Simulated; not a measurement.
A structure of HfS2 on PtSe2 (PtSe2 octahedral (1T); HfS2 octahedral (1T); facing atoms over hollows or bridges; layers strained to one cell) off equilibrium:

```
CELL_PARAMETERS angstrom
      3.70673     0.00000     0.00000
     -1.85337     3.21013     0.00000
      0.00000     0.00000    26.62000
ATOMIC_POSITIONS crystal
  Se 0.66667 0.33333 0.33809
  Pt 0.00000 0.00000 0.38730
  Se 0.33333 0.66667 0.43651
  S  0.00000 0.00000 0.55297
  Hf 0.66667 0.33333 0.60744
  S  0.33333 0.66667 0.66191
```

Method: PBE (plane waves to 420 eV, PAW). Spin–orbit coupling is left out. Its k-point mesh 9×9×1, Fermi–Dirac width 0.01 eV. A dipole correction is on.

**Question.** What forces act on the atoms (eV/Å, in the order given)?

**Answer.** 
```json
[
 {"atom": "Se1", "Fx": "0.000", "Fy": "0.000", "Fz": "-0.260"},
 {"atom": "Pt2", "Fx": "0.000", "Fy": "0.000", "Fz": "-0.003"},
 {"atom": "Se3", "Fx": "0.000", "Fy": "0.000", "Fz": "0.148"},
 {"atom": "S4", "Fx": "0.000", "Fy": "0.000", "Fz": "0.367"},
 {"atom": "Hf5", "Fx": "0.000", "Fy": "0.000", "Fz": "0.064"},
 {"atom": "S6", "Fx": "0.000", "Fy": "0.000", "Fz": "-0.316"}
]
```
